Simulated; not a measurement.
```xyz
28
Lattice="4.1902 0.0000 0.0000 0.0000 5.9253 0.0000 0.0000 0.0000 30.5061" Properties=species:S:1:pos:R:3 pbc="T T T"
In     0.0000    -0.0814     0.0296
As     2.0951     1.4660    -0.0477
In     2.0951     2.7784     2.2402
As     0.0000     4.3544     2.2336
In     0.0000    -0.1674     4.4933
As     2.0951     1.4018     4.5083
In     2.0951     2.7988     6.7628
As     0.0000     4.3677     6.7628
In     0.0000    -0.1674     9.0323
As     2.0951     1.4018     9.0173
In     2.0951     2.7784    11.2854
As     0.0000     4.3544    11.2920
In     0.0000    -0.0814    13.4960
As     2.0951     1.4660    13.5733
Cd     2.0951     3.0157    15.6974
S      0.0000     4.5307    15.7195
Cd     0.0000     0.1257    17.8162
S      2.0951     1.5974    17.8382
Cd     2.0951     3.0824    19.9270
S      0.0000     4.5650    19.9112
Cd     0.0000     0.1143    22.0158
S      2.0951     1.5975    22.0158
Cd     2.0951     3.0824    24.1046
S      0.0000     4.5650    24.1205
Cd     0.0000     0.1257    26.2154
S      2.0951     1.5974    26.1934
Cd     2.0951     3.0157    28.3343
S      0.0000     4.5307    28.3122
```

Method: PBE (plane waves to 420 eV, PAW). No spin–orbit coupling; PBE gaps are too small against experiment. Its k-point mesh 7×5×1, Fermi–Dirac width 0.01 eV.

Task: This cell holds two materials in layers. Name them, and give its gap.

Result: A (110) superlattice of 7 layers of InAs and 7 of CdS (both in the zinc blende type), in-plane lattice that of CdS; the cell holds In7As7Cd7S7 (CdS held in this type, which need not be the stable form).
- strain of bulk InAs held on this lattice, in plane and along the normal: -4.22 %, then +3.37 %
- PBE gap of the superlattice over the mesh and listed points off it: under 0.05 eV
